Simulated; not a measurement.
These are PBE (plane waves to 420 eV, PAW) values and carry that method's errors.

Electrostatic potential energy of an electron, averaged over planes parallel to the surface, in eV from the Fermi level, for the 1x1 (0001) surface of hcp Ti:

(z (Å), V (eV)): (5.20, 4.39); (5.49, 4.39); (5.78, 4.38); (6.07, 4.37); (6.36, 4.36); (6.64, 4.32); (6.93, 4.25); (7.22, 4.12); (7.51, 3.88); (7.80, 3.42); (8.09, 2.61); (8.38, 1.17); (8.67, -1.40); (8.96, -6.22); (9.24, -10.77); (9.53, -12.80); (9.82, -12.00); (10.11, -8.56); (10.40, -3.77); (10.69, -1.41); (10.98, -3.47); (11.27, -8.20); (11.56, -11.74); (11.84, -12.60); (12.13, -10.59); (12.42, -6.00); (12.71, -1.36); (13.00, 0.09); (13.29, -1.36); (13.58, -6.00); (13.87, -10.59); (14.16, -12.60); (14.44, -11.74); (14.73, -8.20); (15.02, -3.47); (15.31, -1.41); (15.60, -3.77); (15.89, -8.56); (16.18, -12.00); (16.47, -12.80); (16.76, -10.77); (17.04, -6.22); (17.33, -1.40); (17.62, 1.17); (17.91, 2.61); (18.20, 3.42); (18.49, 3.88); (18.78, 4.12); (19.07, 4.25); (19.36, 4.32); (19.64, 4.36); (19.93, 4.37); (20.22, 4.38); (20.51, 4.39); (20.80, 4.39)

Set-up: 4 atoms, 6.8 Å thick at the start (thin: gaps and levels are the slab's own); mesh 12x12x1; 0.1 eV smearing; dipole correction on; 2 atoms held, the rest relaxed; held to the start's symmetry, so lower structures may exist; no spin, no spin-orbit, no U.

The vacuum level lies 4.39 eV above the Fermi level over the top face and 4.39 eV above it under the bottom face.
